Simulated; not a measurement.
The reference is Al4C3 (space group R-3m, No. 166).

```xyz
7
Lattice="1.6691 0.9636 8.3266 -1.6691 0.9636 8.3266 0.0000 -1.9273 8.3266" Properties=species:S:1:pos:R:3 pbc="T T T"
Al     0.0000     0.0000    21.7343
Al     0.0000     0.0000     3.2456
Al     0.0000     0.0000    17.6489
Al     0.0000     0.0000     7.3310
C      0.0000     0.0000    19.5678
C      0.0000     0.0000     5.4121
C      0.0000     0.0000     0.0000
```

Levels (PAW): PBEsol (420 eV, without spin-orbit coupling); r2SCAN (500 eV, scalar-relativistic without spin-orbit coupling).

Its gap is 1.25 eV with PBEsol and 1.69 eV with r2SCAN.

The change: full substitution Al → B; the structure is relaxed again.

With PBEsol the gap becomes 0.90 eV.

Task: If the r2SCAN correction stayed the same, what would the r2SCAN gap be, and what does the r2SCAN run give?

Result: A rigid correction of +0.44 eV gives 1.34 eV. The r2SCAN run gives 1.14 eV, so the correction itself changes by -0.20 eV.

Single points use the geometry relaxed with PBEsol. No phonon test of stability was made. As relaxed here, B4C3 is a hypothetical phase, not in the database extracts checked.
